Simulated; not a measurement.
The (111) surface of fcc Ni, ferromagnetic in its 1x1 cell, outermost plane spacing 2.03 Å in the ideal cut

Level of theory: PBE (plane waves to 420 eV, PAW).

Slab: 16 atoms, 30.5 Å thick at the start; k 17x17x1, smearing 0.1 eV, dipole-corrected; all atoms relaxed; symmetry of the start imposed; spin-polarised, no spin-orbit, no U.

```yaml
surface energy (mean of both faces): 1.95 J/m^2
surface_energy_before_relaxation: 1.96 J/m²
work_function_of_the_top_face: 5.06 eV
energy_released_by_relaxation: 0.004 eV
magnetic_moment_of_the_cell: 10.28 μB
cost: very roughly 15 core-minutes
```
